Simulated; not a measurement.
## InP with two functionals, P → B

The parent structure is InP in the wurtzite structure (space group P6_3mc, No. 186; a = 4.207 Å, c = 6.903 Å; a model cell, its experimental status unchecked).

(Cell as relaxed with PBE.)

Levels (PAW, earlier PAW set): PBE (420 eV, no spin-orbit coupling); r2SCAN (500 eV, scalar-relativistic without spin-orbit coupling).

Each level relaxes its own structure.

```
base                      PBE    r2SCAN
-------------------  --------  --------
volume per atom      26.45 Å³  25.77 Å³
lattice parameter a   4.207 Å   4.169 Å
band gap              0.50 eV   1.09 eV
```

Perturbation: full substitution P → B; the structure is relaxed again.

| quantity | PBE | r2SCAN |
|---|---|---|
| band gap | zero | zero |
| volume per atom | 18.57 Å³ | 18.27 Å³ |
| space group | P6_3/mmc (No. 194) | P6_3/mmc (No. 194) |

PBE's volume per atom lies 0.30 Å³ above r2SCAN's (1.6 %); the two agree on the band gap and space group. Neither level is exact; r2SCAN is the comparison here, not a measurement.

Stability against distortions was not tested. As relaxed here, InB is a hypothetical phase, not in the database extracts checked. The final runs are not spin-polarised. This is not the structure that InP has at room temperature and ambient pressure.
